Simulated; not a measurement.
A self-consistent single point of HgS (Fm-3m, the rock-salt high-pressure phase, not cinnabar; 2 atoms in the cell) with the unnamed code.

Computed with PBEsol, default PAW files made with PBE (plane waves; the unnamed code).

The change in words: lattice scaled by 0.98; kpoints.mp_grid.grid: 10 10 10 → 6 6 6; scf.occupations.width: 0.0073 Ry → 0.0037 Ry. Reference geometry:
```xyz
2
Lattice="0.0000 2.7768 2.7768 2.7768 0.0000 2.7768 2.7768 2.7768 0.0000" Properties=species:S:1:pos:R:3 pbc="T T T"
Hg     0.0000     0.0000     0.0000
S      2.7768     2.7768     2.7768
```

Reference input (self-consistent single point, DFT, PBEsol, plane waves, default PAW files made with PBE): basis.ecutwfc = 30.9 Ry; kpoints.mp_grid.grid = 10 10 10; hamiltonian.xc = pbesol; hamiltonian.pseudopotentials = {kind: paw} (the program's default PAW files); scf.occupations.method = fermi_dirac; scf.occupations.width = 0.0073 Ry. This run's input differs from it in these lines:

Unnamed-code input:
```diff
@@ -2,5 +2,5 @@
   lattice:
-    - [0.00000000, 2.77681100, 2.77681100]
-    - [2.77681100, 0.00000000, 2.77681100]
-    - [2.77681100, 2.77681100, 0.00000000]
+    - [0.00000000, 2.72127500, 2.72127500]
+    - [2.72127500, 0.00000000, 2.72127500]
+    - [2.72127500, 2.72127500, 0.00000000]
   atoms:
@@ -11,3 +11,3 @@
 kpoints:
-  mp_grid: { grid: [10, 10, 10] }
+  mp_grid: { grid: [6, 6, 6] }
 hamiltonian:
@@ -16,3 +16,3 @@
 scf:
-  occupations: { method: fermi_dirac, width: 0.0073 Ry }
+  occupations: { method: fermi_dirac, width: 0.0037 Ry }
 output:
```

Output, abridged:

```
SCF iter   1: F=—  HF=-14553.016113 eV  |F-HF|=—  |Δ(HF+E_count)|=         —  Δρ=6.62e-3  dr2=2.24e-2  ethr=1.77e-3  ⟨swp⟩=4.9  Hψ=1297  notcnv=0
all-band conjugate gradients solve this SCF's bands
preconditioner: auto → Kerker (q_TF=auto, 2.536 Å⁻¹)
SCF iter   2: F=—  HF=-14553.011461 eV  |F-HF|=—  |Δ(HF+E_count)|=   4.65e-3  Δρ=2.91e-3  dr2=4.62e-3  ethr=8.61e-5  ⟨swp⟩=1.0  Hψ=400  notcnv=0
SCF iter   3: F=—  HF=-14553.010344 eV  |F-HF|=—  |Δ(HF+E_count)|=   1.12e-3  Δρ=5.89e-4  dr2=1.39e-4  ethr=1.78e-5  ⟨swp⟩=2.1  Hψ=341  notcnv=0
SCF iter   4: F=—  HF=-14553.010375 eV  |F-HF|=—  |Δ(HF+E_count)|=   3.01e-5  Δρ=1.44e-4  dr2=9.81e-6  ethr=5.33e-7  ⟨swp⟩=1.9  Hψ=374  notcnv=0
SCF iter   5: F=—  HF=-14553.010392 eV  |F-HF|=—  |Δ(HF+E_count)|=   1.76e-5  Δρ=4.01e-5  dr2=7.35e-7  ethr=3.77e-8  ⟨swp⟩=2.1  Hψ=397  notcnv=0
SCF iter   6: F=-14553.010393 eV  HF=-14553.010393 eV  |F-HF|=3.66e-8  |Δ(HF+E_count)|=   4.66e-7  Δρ=1.02e-5  dr2=3.06e-8  ethr=3.85e-10  ⟨swp⟩=5.1  Hψ=1181  notcnv=0
SCF 1 converged in 6 iterations: F = -14553.010393 eV  dr2 = 3.06e-8
Free energy (F): -14553.010393 eV
Internal energy: -14552.992651 eV  (E = F + TS)
E sigma→0 (E₀):  -14553.001522 eV
Entropy (-TS):   -0.017741 eV (-8.871 meV/atom)
Fermi energy:    11.600350 eV
--- Forces (eV/Å), atoms counted from 1 ---
  atom   1  Hg    -0.00000000     0.00000000     0.00000000
  atom   2  S      0.00000000    -0.00000000    -0.00000000
--- Stress (GPa, compression-positive) ---
        0.577584      -0.000000      -0.000000
       -0.000000       0.577584      -0.000000
       -0.000000       0.000000       0.577584
  P = ⅓ Tr σ = 0.5776 GPa (5.776 kbar)
  The stress holds the Pulay correction. Without it, at fixed plane waves, as pw.x and ABINIT print it: P = 0.5471 GPa
```

The run converged in 6 iterations. Against the reference run the free energy rises by 5.0 meV/atom and the pressure goes from -3.88 to 0.58 GPa. The rise in energy is not the effect of compression: shrinking a cell from negative pressure to near zero should lower its energy. It comes from the coarser k-mesh and the narrower smearing, which changed at the same time, so energies for comparing volumes need the same, converged mesh and smearing.

The starting cell comes from a database of computed structures (which also holds hypothetical and non-ambient phases and stackings), without a prior relaxation at this level. Its lattice was rescaled by up to half a per cent. For this run, on top of that: lattice scaled by 0.98. The unnamed code's pressure includes its estimate of the finite-basis (Pulay) stress. The run gives no clean gap (levels at the Fermi energy touch, overlap or are partly filled at this smearing), which alone does not show that the compound is a metal.
